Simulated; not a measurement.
Starting geometry of a relaxation of a model of partly ordered In10Ga10Zn10O40 on rock-salt TiN (001), as an ab initio quench left it, thermal displacements included (the thermostat lags, so the frame can be far hotter than the set 300 K). It is a model cell: composition and starting density were chosen by hand.

```
CELL_PARAMETERS angstrom
      9.00900     0.00000     0.00000
      0.00000     9.00900     0.00000
      0.00000     0.00000    20.10208
ATOMIC_POSITIONS crystal
  N  0.00440 0.03763 0.01064
  N  0.01024 0.37368 0.00494
  N  0.01350 0.69568 0.01069
  N  0.33628 0.04791 0.01609
  N  0.33401 0.37985 0.00879
  N  0.34205 0.68988 0.00799
  N  0.67556 0.03489 0.01313
  N  0.67325 0.36553 0.01322
  N  0.68151 0.70045 0.00133
  N  0.17302 0.20553 0.11968
  N  0.17394 0.53334 0.11386
  N  0.18502 0.85810 0.11129
  N  0.50292 0.19656 0.11539
  N  0.50299 0.53784 0.11122
  N  0.50654 0.87476 0.11579
  N  0.83821 0.21034 0.10812
  N  0.83948 0.53037 0.10418
  N  0.83822 0.88146 0.11404
  N  0.00094 0.02793 0.22646
  N  0.00499 0.38006 0.21984
  N  0.00466 0.69592 0.21724
  N  0.34049 0.02500 0.22242
  N  0.34357 0.36135 0.22152
  N  0.34346 0.69883 0.21806
  N  0.67497 0.04575 0.22192
  N  0.66708 0.36682 0.22016
  N  0.67838 0.69441 0.21922
  N  0.18313 0.19179 0.32235
  N  0.18509 0.52272 0.32172
  N  0.17792 0.87101 0.32871
  N  0.51192 0.17731 0.32561
  N  0.51562 0.53807 0.32506
  N  0.51257 0.87077 0.32324
  N  0.83930 0.19815 0.33129
  N  0.83460 0.52773 0.32636
  N  0.83577 0.86757 0.32056
  Ti 0.16576 0.21378 0.00473
  Ti 0.18138 0.53505 0.99484
  Ti 0.16675 0.87144 0.00434
  Ti 0.51019 0.19647 0.01373
  Ti 0.50723 0.54689 0.00871
  Ti 0.52690 0.87932 0.00527
  Ti 0.82958 0.19498 0.01127
  Ti 0.85462 0.53056 0.00798
  Ti 0.84398 0.85028 0.98647
  Ti 0.01748 0.03457 0.12018
  Ti 0.00643 0.37954 0.11863
  Ti 0.00383 0.69536 0.11424
  Ti 0.33262 0.03069 0.11777
  Ti 0.33382 0.37403 0.12008
  Ti 0.35538 0.71279 0.11229
  Ti 0.66758 0.03347 0.11872
  Ti 0.66635 0.37896 0.11398
  Ti 0.67127 0.70894 0.10881
  Ti 0.17183 0.18889 0.21412
  Ti 0.18545 0.52954 0.22244
  Ti 0.17165 0.86076 0.22008
  Ti 0.50813 0.20547 0.21702
  Ti 0.52799 0.53991 0.22758
  Ti 0.51317 0.85334 0.22308
  Ti 0.83040 0.19450 0.22632
  Ti 0.83096 0.53198 0.21352
  Ti 0.83544 0.86945 0.22406
  Ti 0.02161 0.02563 0.33199
  Ti 0.00820 0.35676 0.32472
  Ti 0.99147 0.69372 0.32905
  Ti 0.34066 0.01692 0.33823
  Ti 0.34894 0.34302 0.32696
  Ti 0.33330 0.69987 0.32913
  Ti 0.68527 0.03096 0.32817
  Ti 0.67107 0.37854 0.33965
  Ti 0.66486 0.70930 0.34253
  In 0.59754 0.68475 0.86682
  In 0.47949 0.56394 0.49284
  In 0.74525 0.98335 0.80993
  In 0.85315 0.07271 0.63509
  In 0.25374 0.07022 0.57197
  In 0.12414 0.98204 0.71890
  In 0.86518 0.19686 0.45732
  In 0.66457 0.31786 0.88295
  In 0.13696 0.37969 0.58500
  In 0.49113 0.10543 0.74466
  Ga 0.55680 0.83872 0.61903
  Ga 0.05496 0.61207 0.69690
  Ga 0.33835 0.35039 0.89294
  Ga 0.37597 0.68684 0.71642
  Ga 0.24525 0.35875 0.74299
  Ga 0.16541 0.87020 0.45784
  Ga 0.20037 0.71146 0.84445
  Ga 0.85587 0.54473 0.45377
  Ga 0.79439 0.42653 0.59706
  Ga 0.71361 0.59300 0.73415
  Zn 0.44204 0.19137 0.46986
  Zn 0.25483 0.73205 0.56767
  Zn 0.36214 0.01596 0.87503
  Zn 0.02959 0.05783 0.88213
  Zn 0.89663 0.26440 0.72488
  Zn 0.52035 0.26595 0.61456
  Zn 0.94404 0.46181 0.84452
  Zn 0.97022 0.71344 0.59466
  Zn 0.68563 0.89978 0.49872
  Zn 0.19657 0.51133 0.43332
  O  0.05949 0.75271 0.77529
  O  0.94828 0.09605 0.79282
  O  0.49684 0.09821 0.55209
  O  0.85857 0.20298 0.91784
  O  0.79965 0.87184 0.57963
  O  0.81458 0.52641 0.91170
  O  0.70198 0.03641 0.43387
  O  0.38037 0.36838 0.42879
  O  0.00007 0.39982 0.42455
  O  0.18715 0.19872 0.90943
  O  0.50135 0.87075 0.91226
  O  0.85100 0.56017 0.66886
  O  0.49981 0.49912 0.91345
  O  0.91859 0.20739 0.55877
  O  0.63171 0.99252 0.66948
  O  0.16767 0.53271 0.89293
  O  0.17190 0.86867 0.90364
  O  0.32945 0.83664 0.65833
  O  0.33784 0.68454 0.42162
  O  0.90124 0.54442 0.53983
  O  0.04868 0.40390 0.76261
  O  0.59606 0.43976 0.55861
  O  0.30415 0.01820 0.77897
  O  0.34522 0.22008 0.67520
  O  0.25839 0.53201 0.70052
  O  0.57050 0.66076 0.67671
  O  0.48703 0.78178 0.53899
  O  0.02171 0.02934 0.42680
  O  0.82950 0.87882 0.89926
  O  0.47624 0.18705 0.91308
  O  0.01308 0.69809 0.42414
  O  0.75001 0.74153 0.79029
  O  0.70914 0.38532 0.43484
  O  0.73359 0.30039 0.67070
  O  0.37440 0.33167 0.80533
  O  0.26329 0.53384 0.53670
  O  0.67308 0.69458 0.43544
  O  0.39312 0.70567 0.80496
  O  0.32980 0.01687 0.43229
  O  0.72396 0.43849 0.79547
```

These are PBE, scalar-relativistic without spin-orbit coupling (plane waves to 420 eV, PAW) values and carry that method's errors. Sampling: a 2×2×1 Γ-centred mesh; Fermi-Dirac width 0.1 eV; no spin polarisation. The cell may change along c alone.

Bonds are counted up to N-N 1.70 Å, N-Ti 2.52 Å, N-In 2.56 Å, N-Ga 2.32 Å, N-Zn 2.32 Å, N-O 1.64 Å, Ti-Ti 3.12 Å, Ti-In 3.12 Å, Ti-Ga 2.90 Å, Ti-Zn 2.90 Å, Ti-O 2.49 Å, In-In 3.12 Å, In-Ga 2.90 Å, In-Zn 2.90 Å, In-O 2.90 Å, Ga-Ga 2.68 Å, Ga-Zn 2.68 Å, Ga-O 2.34 Å, Zn-Zn 2.68 Å, Zn-O 2.52 Å, O-O 1.58 Å. Two cations that share two anions don't count as bonded, nor two that share one unless they lie closer than Ti-Ti 3.04 Å, Ti-In 3.04 Å, Ti-Ga 2.82 Å, Ti-Zn 2.82 Å, In-In 3.04 Å, In-Ga 2.82 Å, In-Zn 2.82 Å, Ga-Ga 2.61 Å, Ga-Zn 2.61 Å, Zn-Zn 2.61 Å.

**Question.** What does the relaxation do?

**Answer.** The energy falls by 84 meV/atom in 22 steps, and the largest force component goes from 3.26 to 0.008 eV/Å. The run converged. The volume changes by +1.3 %, to 1653.2 Å³ (the energy change holds a step of up to some meV/atom where a fresh plane-wave basis is taken at the new cell). Stress components of up to 3.1 GPa stay. Mean coordination at one set of cut-offs (metal atoms count anions alone where O, N, F or Cl are present; crystal and film together): N 5.53 to 5.50, Ti 5.97 to 6.00, In 4.60 to 4.30, Ga 4.10 to 4.10, Zn 4.00 to 4.10, O 3.58 to 3.58.

**Question.** How do the atoms move (Å, apart from the cell's own change and a common shift)?

**Answer.** 
```tsv
atom	dx	dy	dz
Zn99	0.62	-0.73	0.60
In77	0.07	-0.03	0.65
O123	0.06	-0.45	0.32
In73	-0.50	0.10	-0.10
Zn101	-0.24	-0.27	-0.33
Ga88	0.01	0.45	0.16
Zn97	-0.26	0.13	0.38
Ga84	-0.08	0.37	-0.25
O116	-0.40	0.14	-0.10
Zn100	-0.21	0.20	-0.30
O105	-0.30	0.27	0.06
O142	-0.10	-0.33	-0.18
In78	-0.35	0.01	0.16
O134	-0.32	-0.08	0.17
O109	-0.33	0.13	-0.10
Zn94	0.14	0.22	-0.25
O127	-0.28	-0.01	-0.22
O140	-0.34	-0.08	-0.09
Zn93	0.22	-0.22	-0.14
Ti38	-0.05	0.03	0.33
O114	0.16	-0.23	0.17
Ti72	0.12	-0.07	-0.29
In75	-0.19	-0.12	0.21
O107	-0.22	-0.06	-0.21
Zn102	-0.16	0.20	0.17
O108	0.29	-0.10	0.00
In74	0.20	-0.13	-0.19
O136	-0.04	-0.26	-0.14
O120	0.14	-0.10	-0.24
O104	-0.19	-0.22	0.04
Ti45	-0.03	0.19	0.21
In80	0.10	0.27	0.02
In76	-0.23	-0.13	-0.07
Ga89	-0.26	-0.01	0.03
O131	0.08	0.14	0.21
Zn95	-0.23	0.10	0.09
Ti68	0.05	0.19	0.16
Ti71	0.08	-0.08	-0.22
O126	0.15	0.14	0.13
Ti59	-0.14	-0.06	-0.19
O132	0.13	0.20	0.02
O125	-0.19	0.08	0.11
Ga83	0.12	-0.19	0.05
O139	0.13	-0.12	-0.15
O141	-0.02	0.06	-0.22
O117	-0.11	-0.15	0.12
N31	0.02	0.21	-0.07
N17	0.05	0.05	0.20
O137	0.13	0.17	-0.02
O128	-0.06	-0.18	0.09
Zn96	-0.16	-0.11	0.09
Ti66	0.18	0.10	-0.01
O135	-0.01	-0.02	-0.21
Ti67	0.02	0.14	-0.15
N2	0.02	-0.02	0.20
O118	0.12	-0.02	0.16
Ti62	0.14	0.04	0.14
Ti61	0.14	0.05	-0.13
N9	-0.04	0.02	0.19
Ti44	-0.07	0.08	-0.16
Ga90	-0.01	0.00	-0.19
Ti37	0.10	-0.09	0.12
Ti54	0.09	-0.05	0.15
Zn98	0.00	0.17	0.03
O129	0.12	-0.11	-0.06
Ti42	-0.15	-0.08	0.03
Ti53	0.13	-0.09	0.05
N16	0.06	-0.08	0.14
O138	0.05	0.10	-0.13
N35	0.11	0.07	-0.11
Ti55	0.09	0.11	0.09
Ti43	0.15	0.07	-0.05
Ga86	-0.05	-0.09	-0.13
Ga91	0.01	-0.16	-0.06
O111	0.07	-0.15	-0.03
Ga92	0.04	-0.14	0.07
O113	-0.01	0.16	-0.01
Ti69	0.15	0.00	0.05
N34	0.07	0.01	-0.14
Ti60	-0.01	0.13	-0.08
N19	0.10	0.06	-0.10
N30	0.00	-0.05	-0.14
Ti41	0.03	-0.09	0.11
O106	0.02	0.11	-0.10
Ti51	-0.10	-0.09	0.06
Ti50	0.09	-0.05	-0.09
Ga85	-0.02	0.14	-0.02
N4	0.06	-0.11	-0.05
O103	0.00	-0.01	-0.14
N6	0.01	0.11	0.08
N20	0.07	-0.11	0.04
Ti65	0.11	0.07	0.02
N5	0.07	-0.08	0.08
O133	-0.01	-0.12	-0.06
Ti39	0.09	-0.05	0.08
In79	-0.10	-0.01	-0.08
N18	0.06	-0.11	0.00
In82	0.01	0.02	0.12
N10	0.04	-0.04	-0.11
Ti64	-0.08	0.06	-0.07
N26	0.12	0.01	0.04
O112	-0.04	0.11	0.04
O121	0.11	-0.02	-0.05
O124	0.05	0.03	0.10
Ti63	0.08	-0.01	-0.09
N12	-0.07	0.09	0.04
Ti49	0.11	0.03	-0.03
N21	0.07	0.05	0.08
Ti52	0.11	0.00	-0.03
In81	0.01	-0.02	-0.11
N25	0.03	-0.10	0.02
N14	0.08	-0.02	0.07
Ti46	-0.07	-0.01	-0.08
N32	0.00	-0.05	-0.09
N28	-0.02	0.09	-0.02
O130	-0.08	0.01	-0.05
Ti47	0.03	-0.08	-0.04
N22	0.05	0.08	-0.02
Ti57	0.06	0.06	-0.04
N13	0.08	0.05	-0.02
N36	0.08	0.00	0.05
Ti56	-0.04	0.04	-0.07
Ti70	-0.08	0.01	0.01
N15	0.04	-0.06	-0.04
Ti48	0.04	0.07	0.03
N27	0.01	0.06	0.05
O115	0.04	0.06	0.01
N1	0.06	-0.01	0.04
N3	-0.03	0.06	0.02
N29	-0.02	0.07	-0.02
O119	-0.05	0.05	0.03
O122	-0.01	-0.02	-0.07
O110	0.00	-0.04	-0.06
Ti58	0.03	-0.04	0.04
N23	0.03	0.05	-0.01
Ti40	0.01	0.00	-0.06
N24	0.02	0.02	0.05
N11	0.04	0.03	-0.01
N8	0.04	0.02	0.01
Ga87	-0.01	-0.04	-0.02
N33	0.01	-0.04	-0.02
N7	0.01	0.02	0.03
```
